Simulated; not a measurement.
**Amorphous Hf6Si14O40**

Preparation: random packing, a CHGNet melt and quench, and a DFT relaxation. O atoms were pushed apart under 1.9 Å during the dynamics, to hinder bonds among them. The hot cell started wider than the set density and was brought back towards it in steps. It is the lowest in DFT energy of 8 quenches. It is a model cell: composition and starting density were chosen by hand, and all elements were melted together. No dispersion term was used.

Methods: PBE, scalar-relativistic without spin-orbit coupling; r2SCAN, scalar-relativistic without spin-orbit coupling; HSE06, scalar-relativistic without spin-orbit coupling. Geometry, pressure, stress and energy are those of the PBE run. Its sampling: a 2×2×2 Γ-centred mesh; Fermi-Dirac width 0.02 eV; no spin polarisation. Other functionals are single points at the zone centre (r2SCAN at 500 eV; exact exchange cut at the cell's faces), free to take moments where seeds were set. At PBE the levels at the filled edge of the gap are localised (band-tail or defect states), and the nearest spread-out levels lie 5.1 eV apart at the zone centre.

```json
{
 "number_of_atoms_in_the_cell": "60",
 "Density (held, not predicted)": "4.23 g/cm³",
 "volume_per_atom": "13.77 Å³",
 "Pressure on a 2×2×2 Γ-centred mesh": "2.97 GPa",
 "Largest force and stress component on that mesh (the relaxation ran on the zone centre alone)": "0.05 eV/Å and 3.0 GPa",
 "Energy relative to HfSiO4 (I4_1/amd) + alpha cristobalite (lowest mix at this level among the phases computed, not always the ambient ones)": "0.155 eV/atom",
 "Level gap on a 2×2×2 Γ-centred mesh (PBE)": "4.71 eV",
 "Level gap at the zone centre (PBE)": "4.71 eV",
 "Level gap at the zone centre (r2SCAN)": "5.22 eV",
 "Level gap at the zone centre (HSE06)": "6.34 eV"
}
```

Cut-offs for bonds: Hf-Hf 3.34 Å, Hf-Si 2.89 Å, Hf-O 2.72 Å, Si-Si 2.60 Å, Si-O 1.90 Å, O-O 1.58 Å. Two cations that share two anions don't count as bonded, nor two that share one unless they lie closer than Hf-Hf 3.25 Å, Hf-Si 2.81 Å, Si-Si 2.38 Å.

- Mean coordination of Hf by anions = 5.67 (3 with 5, 2 with 6, 1 with 7)
- Mean coordination of Si by anions = 4.00 (14 with 4)
- Mean coordination of O = 2.25 (30 with 2, 10 with 3)
- Mean Si-O bond = 1.635 Å (spread 0.028 Å, 56 counted)
- Mean Hf-O bond = 2.114 Å (spread 0.170 Å, 34 counted)

Its density started from a set value of 4.23 g/cm³. The quench (nominally 300 K/ps over its main leg) was far faster than any real one, so the model tends to hold more defects than a real film. Values belong to this one cell and scatter from quench to quench. The volume was held where the preparation left it and the shape relaxed, at a PBE pressure of 3.0 GPa. Stress components on the final sampling reach 3.0 GPa.
